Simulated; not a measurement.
Al (fcc), Σ11 (113) [1-10] symmetric tilt. One Li atom replaces one Al atom in a bicrystal of 28 atoms (one solute to 27 Å² of one boundary, a high coverage); atoms relaxed, cell held. Energies count from the site farthest from both boundaries, which lies only 3.8 Å away; negative means that the solute is drawn to the site. The cell is neutral. k-points: Γ-centred 4×11×2 mesh; occupations: Fermi-Dirac, 0.10 eV; spin polarisation not allowed. No spin-orbit coupling.

Sites tried, by distance from the nearest boundary plane (Å): 0.00, 0.00, 1.35, 1.35.

Task: Does Li segregate by PBE, and with what energy at each site?

Result: 0.00 Å: -0.07 eV; 0.00 Å: -0.07 eV; 1.35 Å: 0.01 eV; 1.35 Å: 0.01 eV. The most favoured site tried binds it by 0.07 eV.
